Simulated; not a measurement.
# The (10-12) surface of TiB2 in its 1x1 cell (cut with top plane Ti, bottom plane Ti), outermost plane spacing 0.46 Å in the ideal cut, with 1 Ti a cell over the bulk's ratio

Computed with PBE (plane waves to 420 eV, PAW).

Model: 22-atom slab, B14Ti8, 9.6 Å thick at the start (thin: gaps and levels are the slab's own), 12x6x1 mesh, Fermi-Dirac 0.1 eV, dipole correction, all atoms relaxed; symmetry of the start imposed; no spin, no spin-orbit, no U.

```json
{
 "work_function_of_the_top_face": "3.41 eV",
 "energy_released_by_relaxation": "0.45 eV",
 "cost": "around 12 core-minutes (rough)"
}
```
